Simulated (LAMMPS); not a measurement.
MD of Mo (bcc) at zero pressure over temperature, 250 atoms; rows start from the crystal or from a melt.

Method: MD with a machine-learned potential, pair style snap, file Mo_Zuo_JPCA2020.snap, run in LAMMPS.

```json
[
 {"T (K), start": "100, crystal", "D(Mo)": "-"},
 {"T (K), start": "300, crystal", "D(Mo)": "-"},
 {"T (K), start": "1740, crystal", "D(Mo)": "-"},
 {"T (K), start": "2170, crystal", "D(Mo)": "-"},
 {"T (K), start": "2610, crystal", "D(Mo)": "-"},
 {"T (K), start": "2610, melt", "D(Mo)": "(2.2 ± 0.1) × 10^-5 cm²/s"},
 {"T (K), start": "2900, melt", "D(Mo)": "(3.5 ± 0.4) × 10^-5 cm²/s"},
 {"T (K), start": "3190, melt", "D(Mo)": "(5.5 ± 0.3) × 10^-5 cm²/s"},
 {"T (K), start": "3620, melt", "D(Mo)": "(7.3 ± 0.4) × 10^-5 cm²/s"},
 {"T (K), start": "4050, melt", "D(Mo)": "(9.4 ± 0.5) × 10^-5 cm²/s"}
]
```

Task: Fit an Arrhenius law to the diffusion of Mo in the liquid.

Result: ln D against 1/T from 2610 to 4050 K gives an activation energy of 0.92 eV and D0 = 0.0014 cm²/s.

Caution: some of these liquids lie under the measured melting point of 2896 K, so they are undercooled or the potential melts low.
